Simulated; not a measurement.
Relaxation of the outer planes of the (110) surface of zinc-blende GaAs in its 1x1 cell (cut with top plane As + Ga, bottom plane As + Ga), outermost plane spacing 2.03 Å in the ideal cut.

These are PBE (plane waves to 420 eV, PAW) values and carry that method's errors.

Set-up: 18 atoms, As9Ga9, 16.3 Å thick at the start; mesh 6x5x1; 0.025 eV smearing; dipole correction on; all atoms relaxed; start symmetry kept, larger cells not searched; no spin, no spin-orbit, no U.

| plane | atoms | bulk spacing to the next (Å) | relaxed spacing (Å) | change (%) | rumpling (Å) |
|---|---|---|---|---|---|
| 1 | Ga + As | 2.031 | ___ | ___ | ___ |
| 2 | Ga + As | 2.031 | 2.065 | 1.6 | 0.10 (Ga outermost) |

**Question.** Fill in the missing entries.

**Answer.** 
- 1, relaxed spacing (Å): 1.888
- 1, change (%): -7.1
- 1, rumpling (Å): 0.69 (As outermost)
